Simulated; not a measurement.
Here is the system:

```yaml
crystal:
  lattice:
    - [0.00000, 2.60438, 2.60438]
    - [2.60438, 0.00000, 2.60438]
    - [2.60438, 2.60438, 0.00000]
  atoms:
    - { symbol: Cl, position: [0.00000, 0.00000, 0.00000] }
    - { symbol: Li, position: [0.50000, 0.50000, 0.50000] }
```

No spin polarisation.

Method: DFT with PBE, PAW potentials and a 420 eV plane-wave cutoff, spin-orbit coupling left out. Settings: 11×11×11 k-points, 0.05 eV Fermi–Dirac smearing.

### Question
Predict the band gap, width of the top valence band, electron mass and gap character.

### Answer
- Band gap = 6.07 eV
- Width of the top valence band = 1.02 eV
- Electron mass = 0.47 mₑ (at Γ)
- Gap character = direct at Γ to within 3 meV (the valence band peaks slightly off Γ, towards K)

Load acts through the strain it causes; cell and atoms are relaxed under it. Masses are band curvatures over ±0.01 Å⁻¹ around the edge. Stability against distortions was not tested. The cell was made from LiCl in the rock salt structure (space group Fm-3m, No. 225) by this change: pressure −1 GPa.
